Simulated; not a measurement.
Reference: Ca (Fm-3m), PBEsol, DFPT electron-phonon coupling, linearised Boltzmann equation (plane waves, PAW, scalar-relativistic); axes and stresses refer to this cell.

```yaml
crystal:
  lattice:
    - [0.00000, 2.72661, 2.72661]
    - [2.72661, 0.00000, 2.72661]
    - [2.72661, 2.72661, 0.00000]
  atoms:
    - { symbol: Ca, position: [0.00000, 0.00000, 0.00000] }
```

The resistivity at 300 K is 9.7 μΩ·cm.

### Question
The cell is relaxed anew with each functional. After one change the values are resistivity at 300 K 16.6 μΩ·cm. Name the change that produced these shifts.
A. functional PBE
B. functional LDA

### Answer
B, functional LDA

Both values lie far above the measured resistivity of calcium at room temperature, so they show the shift between functionals, not the real metal's resistivity. Harmonic phonons alone scatter; means over directions. Halving the electron mesh moves these values by up to 7 %; the q mesh is 4×4×4 with PBEsol and 5×5×5 with LDA, and its convergence is untested. Some of the runs warned that the eigensolver left states short of its tolerance. Spin-orbit coupling is left out unless a row names it. Stresses and pressures are the targets of the relaxation.  The structure type is held under load, also where the real crystal would transform.
